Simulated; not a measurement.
Consider the formation energy of MgTi3N3O (P4/mmm) from the elements. Reaction: Mg (hcp) + 3 Ti (hcp) + 1/2 O2 (gas) + 3/2 N2 (gas) → MgTi3N3O (P4/mmm). Negative: the products are lower in energy. The value is per atom of the solid.

MgTi3N3O (P4/mmm), 8 atoms in the cell; this is a structure built by hand that this text hasn't matched to a measured one; metallic (partly filled levels) with PBE; spin state with PBE: run without spin, k-point mesh 12×12×4 on the run's own vectors.
```xyz
8
Lattice="2.9909 0.0000 0.0000 0.0000 2.9909 0.0000 0.0000 0.0000 8.6540" Properties=species:S:1:pos:R:3 pbc="T T T"
Ti     0.0000     0.0000     0.1425
N      1.4954     1.4954     0.0110
Ti     1.4954     1.4954     2.1744
N      0.0000     0.0000     2.1744
Ti     0.0000     0.0000     4.2063
N      1.4954     1.4954     4.3379
Mg     1.4954     1.4954     6.5014
O      0.0000     0.0000     6.5014
```

Mg (hcp, P6₃/mmc), 2 atoms in the cell, k-point mesh 24×24×12 on the run's own vectors. Conventional cell: a = 3.195 Å, b = 3.195 Å, c = 5.197 Å, α = 90.00°, β = 90.00°, γ = 120.00°.

Ti (hcp, P6₃/mmc), 2 atoms in the cell; spin state with PBE: run without spin, k-point mesh 24×24×14 on the run's own vectors. Conventional cell: a = b = 2.940 Å, c = 4.654 Å, α = β = 90.00°, γ = 120.00°.

An isolated O2 molecule (triplet) in a box of 11 × 11 × 13 Å.

An isolated N2 molecule (singlet) in a box of 11 × 11 × 13 Å.

Plane-wave PAW calculations with the program, its default PAW set, cutoff 420 eV. The structures are at rest with PBE. Neutral cells; Fermi-Dirac smearing of at most 0.10 eV in the solids, energies taken to zero width. A dispersion term (D3(BJ), or D4 for r2SCAN) was computed beside these levels and is taken off wherever the name lacks it. Nuclei at rest; no vibrational terms. The structures are the rest points that the relaxations reached, not proven lowest.

### Question
What is the computed value (PBE)?

### Answer
-1.90 eV/atom, for Mg (hcp) + 3 Ti (hcp) + 1/2 O2 (gas) + 3/2 N2 (gas) → MgTi3N3O (P4/mmm).
